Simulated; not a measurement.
**Unnamed-code run on TiGe2 (Fddd, 6 atoms in the cell): self-consistent single point**

Level of theory: PBEsol, default PAW files made with PBE (plane waves; the unnamed code).

The input file:

Unnamed-code input:
```yaml
# TiGe2
crystal:
  lattice:
    - [0.00000000, 4.29700000, 4.43200000]
    - [2.51500000, 0.00000000, 4.43200000]
    - [2.51500000, 4.29700000, 0.00000000]
  atoms:
    - { symbol: Ti, position: [0.00000000, 0.00000000, 0.00000000] }
    - { symbol: Ti, position: [0.25000000, 0.25000000, 0.25000000] }
    - { symbol: Ge, position: [0.66700000, 0.66700000, 0.33300000] }
    - { symbol: Ge, position: [0.33300000, 0.33300000, 0.66700000] }
    - { symbol: Ge, position: [0.58300000, 0.58300000, 0.91700000] }
    - { symbol: Ge, position: [0.91700000, 0.91700000, 0.58300000] }
basis:
  ecutwfc: 420.0
kpoints:
  mp_grid: { grid: [6, 6, 6] }
hamiltonian:
  xc: pbesol
  pseudopotentials: { kind: paw }
scf:
  occupations: { method: gaussian, width: 0.05 }
output:
  forces: true
  eigenvalues: true
  stress: true
```

Output, abridged:

```
WARN dft: RAYON_NUM_THREADS=1 ignored (pool sized by the plan → 1); use --threads N
Pseudopotentials: kind: paw
Pseudopotential: Ti, paw, valence charge 12
Pseudopotential: Ge, paw, valence charge 14
Crystal: 6 atoms, lattice volume = 95.793 Å³
Basis set: ecut = 420 eV, 1905 PW (Γ), exchange–correlation on 90×72×72 points (8 copies of the dense FFT grid, shifted against one another)
Bands: 48, of which v1, the nominal top of the filled ones, is band 40 counted from 1 (39 counted from 0)
Symmetry: 8 space group operations
Space group: Fddd (ITA 70), of the structure as read, at distance tolerance 4.6e-5 Å
k-points: 46 of 216
PAW frozen core: Ti, regenerated for the run's functional, and the local potential with it
PAW frozen core: Ge, regenerated for the run's functional, and the local potential with it
Initial density: superposition of atomic densities (neutral atoms: chi_scale 0, normalization atom), corrected by the library's trained network
Initial wavefunctions: pseudopotential atomic-orbital guess
Eigensolver: davidson
Functional: x = pbesol(κ = 0.804, μ = 0.12345679012345678), c = pbesol(β = 0.046)
SCF iter   1: F=—  HF=-21964.840892 eV  |F-HF|=—  |Δ(HF+E_count)|=         —  Δρ=4.19e-3  dr2=1.04e-2  ethr=1.77e-3  ⟨swp⟩=5.9  Hψ=8814  notcnv=0  defer=8
all-band conjugate gradients solve this SCF's bands
preconditioner: auto → Resta (q_TF=auto, 2.648 Å⁻¹)
SCF iter   2: F=—  HF=-21964.837804 eV  |F-HF|=—  |Δ(HF+E_count)|=   3.09e-3  Δρ=1.83e-3  dr2=1.77e-3  ethr=1.30e-5  ⟨swp⟩=2.0  Hψ=4363  notcnv=0  defer=81
SCF iter   3: F=—  HF=-21964.837792 eV  |F-HF|=—  |Δ(HF+E_count)|=   1.16e-5  Δρ=6.22e-4  dr2=2.43e-4  ethr=2.21e-6  ⟨swp⟩=2.0  Hψ=3879  notcnv=0  defer=81
SCF iter   4: F=—  HF=-21964.837791 eV  |F-HF|=—  |Δ(HF+E_count)|=   1.77e-6  Δρ=1.74e-4  dr2=1.71e-5  ethr=3.04e-7  ⟨swp⟩=2.8  Hψ=3714  notcnv=0  defer=81
SCF iter   5: F=—  HF=-21964.837786 eV  |F-HF|=—  |Δ(HF+E_count)|=   4.71e-6  Δρ=2.12e-5  dr2=2.03e-7  ethr=2.14e-8  ⟨swp⟩=3.0  Hψ=3759  notcnv=0  defer=81
SCF iter   6: F=-21964.837786 eV  HF=-21964.837786 eV  |F-HF|=1.60e-10  |Δ(HF+E_count)|=   7.62e-8  Δρ=3.11e-6  dr2=4.33e-9  ethr=1.25e-10  ⟨swp⟩=7.7  Hψ=7551  notcnv=0
SCF 1 converged in 6 iterations: F = -21964.837786 eV  dr2 = 4.33e-9
SCF converged after 6 iterations
Free energy (F): -21964.837786 eV
Harris-Foulkes:  -21964.837786 eV  (|F-HF|=1.60e-10)
Internal energy: -21964.837098 eV  (E = F + TS)
E sigma→0 (E₀):  -21964.837442 eV
Entropy (-TS):   -0.000688 eV (-0.115 meV/atom)
Fermi energy:    13.665340 eV
--- Per-component energies (eV) ---
  E_band       = -606.497757
  E_kinetic    = 997.079771
  E_local      = -9623.089413  (includes V_loc(G=0)·N_el)
  E_nonlocal   = 1697.765041
  E_hartree    = 4210.520865
  E_xc         = -498.842840
  E_vxc        = -509.243109  (∫ρ·V_xc dr)
  E_paw        = -9959.473862  (= ΣΔE_a)
  E_vpaw       = -1590.049914  (= ΣTr[D̂ρ^β])
  E_aug_tail   = 0.001333  (compensation charges beyond the density's cutoff)
  E_ewald      = -8792.748508
  E_core_change = 3.950514  (= ΣΔE_core)
  E_smearing   = -0.000688  (= −TS)
  E_closure    = -0.000000  (closes the sum)
  Σ components = -21964.837786   (vs F -21964.837786, Δ=0.00e0)
--- Forces (eV/Å), atoms counted from 1 ---
  atom   1  Ti     0.00000000     0.00000000     0.00000000
  atom   2  Ti     0.00000000     0.00000000     0.00000000
  atom   3  Ge     0.00000000     0.00000000     0.13649090
  atom   4  Ge     0.00000000     0.00000000    -0.13649090
  atom   5  Ge     0.00000000     0.00000000    -0.13649090
  atom   6  Ge     0.00000000     0.00000000     0.13649090
  max |Σ_I F_I| component: 2.78e-17 eV/Å
--- Stress (GPa, compression-positive) ---
       -1.813749       0.000000       0.000000
        0.000000       4.039472       0.000000
        0.000000       0.000000      -8.713961
  P = ⅓ Tr σ = -2.1627 GPa (-21.627 kbar)
  The stress holds the Pulay correction. Without it, at fixed plane waves, as pw.x and ABINIT print it: P = -2.1937 GPa
--- Band table (eV; the first three rows and the last of 46) ---
  k-point 0: bands = ["-42.8169", "-42.8007", "-19.2941", "-19.2147", "-19.2134", "-19.2125", "-19.2020", "-19.1378", "-10.7740", "-10.7543", "-10.7072", "-10.6965", "-10.6759", "-10.6669", "-10.6547", "-10.6530", "-10.6488", "-10.6324", "-10.6222", [...]
  k-point 1: bands = ["-42.8161", "-42.8014", "-19.2915", "-19.2304", "-19.2150", "-19.2037", "-19.1960", "-19.1406", "-10.7753", "-10.7592", "-10.7076", "-10.6903", "-10.6830", "-10.6741", "-10.6558", "-10.6520", "-10.6424", "-10.6314", "-10.6222", [...]
  k-point 2: bands = ["-42.8141", "-42.8034", "-19.2858", "-19.2451", "-19.2181", "-19.2022", "-19.1851", "-19.1464", "-10.7730", "-10.7623", "-10.7305", "-10.6970", "-10.6826", "-10.6775", "-10.6518", "-10.6453", "-10.6421", "-10.6253", "-10.6106", [...]
  k-point 45: bands = ["-42.8088", "-42.8088", "-19.2559", "-19.2559", "-19.2237", "-19.2237", "-19.1591", "-19.1591", "-10.7655", "-10.7655", "-10.6961", "-10.6961", "-10.6946", "-10.6946", "-10.6531", "-10.6531", "-10.6517", "-10.6517", [...]
```

The run converged in 6 iterations.

The starting cell comes from a database of published, mostly measured structures (it also holds non-ambient and calculated ones), without a prior relaxation at this level. Its two long axes are probably swapped: the Ge atoms are offset from Ti along the longest axis (z, 8.864 Å), whereas in the C54 (TiSi2-type) structure they are offset along the shorter of the two long axes. The large stresses of opposite sign along y and z fit such a swap, so the stress and forces shouldn't be taken as those of real TiGe2. Spin polarisation is off. The unnamed code's pressure includes its estimate of the finite-basis (Pulay) stress.
